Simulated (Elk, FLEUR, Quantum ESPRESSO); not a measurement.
# LiEuS₂ (P4/mmm, 4 atoms in the cell) computed with different codes at matched settings

Self-consistent single point.

```
CELL_PARAMETERS angstrom
      3.99816     0.00000     0.00000
      0.00000     3.99816     0.00000
      0.00000     0.00000     5.47501
ATOMIC_POSITIONS crystal
  Li 0.00000 0.00000 0.00000
  Eu 0.50000 0.50000 0.50000
  S  0.00000 0.00000 0.50000
  S  0.50000 0.50000 0.00000
```
Moments meant for the start (each program seeds them in its own way; μB, in the order of the atoms Li Eu S S): 0.0 7.0 0.0 0.0.

All programs got the same cell, k-point mesh and kind of occupations, and the same starting moments (in FLEUR's words: jspins = 2; fermiSmearingEnergy = 0.00367493 Htr; mesh (inpgen div1-3) = 7 7 5); potentials, basis and cutoffs are each program's usual ones.

```json
[
 {"code": "FLEUR", "model": "PBEsol, all-electron FLAPW (FLEUR), scalar-relativistic valence", "size of the net moment (μB/atom)": "1.50", "cutoff": "Kmax 3.9 1/bohr"},
 {"code": "Quantum ESPRESSO", "model": "PBEsol, SSSP 1.1.2 efficiency (PBE) pseudopotentials", "size of the net moment (μB/atom)": "1.50", "cutoff": "50 Ry"},
 {"code": "Elk", "model": "PBEsol, all-electron FP-LAPW, Elk's shipped species files, APW+lo basis with extra local orbitals", "size of the net moment (μB/atom)": "1.50", "cutoff": "rgkmax 7.5"}
]
```

The spread over the programs that give each value: size of the net moment within 0.00 μB/atom.

The starting cell comes from a database of computed structures (which also holds hypothetical and non-ambient phases and stackings), without a prior relaxation at this level. On FLEUR's run: Spin-orbit coupling is off. With one magnetic atom in the cell only a parallel order is possible. With U or open f shells several self-consistent states can exist. The f electrons are in the valence without U or exact exchange, which can misplace them near the Fermi level. Spin-orbit terms, which matter for f shells, are left out. Values depend on the basis (sphere radii, cutoffs, local orbitals), which need not be converged.

Question: Why can the programs agree on the net moment although their potentials and bases differ, and what cannot be compared?

Answer: The net moment is a whole number per cell, 6 μB, as expected where at least one spin channel has a gap at the Fermi level. Small differences in potential, basis or cutoff then leave it unchanged, so this agreement says little about other properties. The valence holds different numbers of electrons (FLEUR 30, Quantum ESPRESSO 32). The zero of total energies and Fermi levels follows the potentials and each program's conventions, so they are not compared here. FLEUR and Elk treat all electrons, but the usual bases taken here (sphere radii, linearisation, local orbitals, empty states) were not tested for convergence, so the values are no reference for the others. Site moments depend on each program's spheres or projections; the total moment of the cell does not.

Left out of this page: unnamed code (with a known weakness of the program).
